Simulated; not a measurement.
**A self-consistent single point of Bi2Se3 (R3m, 5 atoms in the cell) with the unnamed code**

Computed with PBE (plane waves, PAW; the unnamed code).

The input file:

Unnamed-code input:
```yaml
crystal:
  lattice:
    - [9.669288, -2.080350, 0.000000]
    - [9.669288, 2.080350, 0.000000]
    - [9.221700, 0.000000, 3.575365]
  atoms:
    - { symbol: Bi, position_ang: [11.502280, 0.000000, 1.439932] }
    - { symbol: Bi, position_ang: [17.107605, -0.000000, 2.141644] }
    - { symbol: Se, position_ang: [0.000000, 0.000000, 0.000000] }
    - { symbol: Se, position_ang: [6.054779, -0.000000, 0.757977] }
    - { symbol: Se, position_ang: [22.505497, 0.000000, 2.817388] }
basis:
  ecutwfc: 420.0
kpoints:
  mp_grid: { grid: [6, 6, 6] }
hamiltonian:
  xc: pbe
  pseudopotentials: { kind: paw }
scf:
  occupations: { method: fermi_dirac, width: 0.02 }
output:
  forces: true
  eigenvalues: true
  stress: true
```

The program printed (abridged):

```
WARN dft: RAYON_NUM_THREADS=1 ignored (pool sized by the plan → 1); use --threads N
basis.fft_grid_basis auto: the FFT boxes are laid along the combinations [[1, 0, -1], [0, 1, -1], [0, 0, 1]] of the cell's own vectors, 4.161, 4.161 and 9.891 …
Pseudopotentials: kind: paw
Pseudopotential: Bi, paw, valence charge 15
Pseudopotential: Se, paw, valence charge 16
Crystal: 5 atoms, lattice volume = 143.841 Å³
Basis set: ecut = 420 eV, 2787 PW (Γ), FFT grids on a1−a3, a2−a3, a3, exchange–correlation on 60×60×144 points (8 copies of the dense FFT grid, shifted against one another)
Bands: 47, of which v1, the nominal top of the filled ones, is band 39 counted from 1 (38 counted from 0)
Symmetry: 6 space group operations
Space group: R3m (ITA 160), of the structure as read, at distance tolerance 5.2e-5 Å
k-points: 32 of 216 (time reversal used)
Initial density: superposition of atomic densities (neutral atoms: chi_scale 0, normalization atom), corrected by the library's trained network
Initial wavefunctions: pseudopotential atomic-orbital guess
Eigensolver: davidson
Functional: x = pbe(κ = 0.804, μ = 0.2195149727645171), c = pbe(β = 0.06672455060314922)
SCF iter   1: F=—  HF=-41202.214430 eV  |F-HF|=—  |Δ(HF+E_count)|=         —  Δρ=1.37e-3  dr2=3.68e-3  ethr=1.77e-3  ⟨swp⟩=7.5  Hψ=5916  notcnv=0
all-band conjugate gradients solve this SCF's bands
preconditioner: auto → Resta (q_TF=auto, 2.464 Å⁻¹)
SCF iter   2: F=—  HF=-41202.212263 eV  |F-HF|=—  |Δ(HF+E_count)|=   2.17e-3  Δρ=6.46e-4  dr2=5.72e-4  ethr=4.72e-6  ⟨swp⟩=2.1  Hψ=3174  notcnv=0  defer=52
SCF iter   3: F=—  HF=-41202.212399 eV  |F-HF|=—  |Δ(HF+E_count)|=   1.36e-4  Δρ=3.01e-4  dr2=1.49e-4  ethr=7.34e-7  ⟨swp⟩=2.6  Hψ=2318  notcnv=0  defer=52
SCF iter   4: F=—  HF=-41202.212491 eV  |F-HF|=—  |Δ(HF+E_count)|=   9.18e-5  Δρ=1.08e-4  dr2=4.24e-5  ethr=1.91e-7  ⟨swp⟩=2.0  Hψ=2185  notcnv=0  defer=52
SCF iter   5: F=—  HF=-41202.212498 eV  |F-HF|=—  |Δ(HF+E_count)|=   7.31e-6  Δρ=4.31e-5  dr2=3.91e-6  ethr=5.43e-8  ⟨swp⟩=2.8  Hψ=2668  notcnv=0  defer=52
SCF iter   6: F=—  HF=-41202.212501 eV  |F-HF|=—  |Δ(HF+E_count)|=   3.22e-6  Δρ=1.34e-5  dr2=3.87e-7  ethr=5.01e-9  ⟨swp⟩=2.0  Hψ=2571  notcnv=0  defer=52
SCF iter   7: F=-41202.212502 eV  HF=-41202.212502 eV  |F-HF|=2.74e-8  |Δ(HF+E_count)|=   4.27e-7  Δρ=5.22e-6  dr2=4.90e-8  ethr=1.28e-10  ⟨swp⟩=10.3  Hψ=7035  notcnv=0
SCF 1 converged in 7 iterations: F = -41202.212502 eV  dr2 = 4.90e-8
SCF converged after 7 iterations
Free energy (F): -41202.212502 eV
Harris-Foulkes:  -41202.212502 eV  (|F-HF|=2.74e-8)
Internal energy: -41202.212500 eV  (E = F + TS)
E sigma→0 (E₀):  -41202.212501 eV
Entropy (-TS):   -0.000002 eV (-0.000 meV/atom)
Fermi energy:    8.963612 eV
--- Per-component energies (eV) ---
  E_band       = -1353.136358
  E_kinetic    = 957.299496
  E_local      = -10423.597068  (includes V_loc(G=0)·N_el)
  E_nonlocal   = -663.359875
  E_hartree    = 4637.821056
  E_xc         = -616.735077
  E_vxc        = -584.506076  (∫ρ·V_xc dr)
  E_paw        = -27059.089650  (= ΣΔE_a)
  E_vpaw       = 85.384094  (= ΣTr[D̂ρ^β])
  E_aug_tail   = -0.002606  (compensation charges beyond the density's cutoff)
  E_ewald      = -8034.548775
  E_smearing   = -0.000002  (= −TS)
  E_closure    = 0.000000  (closes the sum)
  Σ components = -41202.212502   (vs F -41202.212502, Δ=0.00e0)
--- Forces (eV/Å), atoms counted from 1 ---
  atom   1  Bi    -0.67033737    -0.00000000    -0.08391729
  atom   2  Bi     0.33885474     0.00000000     0.04242009
  atom   3  Se     0.08176861     0.00000000     0.01023634
  atom   4  Se    -0.18316680    -0.00000000    -0.02293004
  atom   5  Se     0.43287701     0.00000000     0.05419042
  max |Σ_I F_I| component: 3.81e-6 eV/Å
--- Stress (GPa, compression-positive) ---
        1.953851       0.000000      -0.010598
        0.000000       2.038506       0.000000
       -0.010598       0.000000       2.037179
  P = ⅓ Tr σ = 2.0098 GPa (20.098 kbar)
  The stress holds the Pulay correction. Without it, at fixed plane waves, as pw.x and ABINIT print it: P = 1.9873 GPa
--- Band table (eV; the first three rows and the last of 32) ---
  k-point 0: bands = ["-38.5918", "-38.5918", "-38.5776", "-38.5776", "-38.5716", "-38.4668", "-38.4668", "-38.4606", "-38.4606", "-38.4576", "-38.2625", "-38.2525", "-38.2525", "-38.2176", "-38.2176", "-14.2932", "-14.2932", "-14.2818", "-14.2710", [...]
  k-point 1: bands = ["-38.5918", "-38.5918", "-38.5776", "-38.5776", "-38.5716", "-38.4668", "-38.4668", "-38.4606", "-38.4606", "-38.4576", "-38.2624", "-38.2525", "-38.2525", "-38.2176", "-38.2176", "-14.2971", "-14.2876", "-14.2781", "-14.2739", [...]
  k-point 2: bands = ["-38.5918", "-38.5917", "-38.5776", "-38.5776", "-38.5716", "-38.4668", "-38.4667", "-38.4606", "-38.4606", "-38.4575", "-38.2624", "-38.2525", "-38.2525", "-38.2176", "-38.2175", "-14.3065", "-14.2810", "-14.2801", "-14.2680", [...]
  k-point 31: bands = ["-38.5918", "-38.5918", "-38.5776", "-38.5776", "-38.5716", "-38.4668", "-38.4668", "-38.4606", "-38.4606", "-38.4576", "-38.2625", "-38.2525", "-38.2525", "-38.2176", "-38.2176", "-14.2932", "-14.2932", "-14.2818", [...]
```

The run converged in 7 iterations.

The starting cell has typed, rounded lattice constants, without a prior relaxation at this level. Its lattice was rescaled by up to half a per cent. One atom was moved a little off its site on purpose. Spin-orbit coupling is off. The unnamed code's pressure includes its estimate of the finite-basis (Pulay) stress.
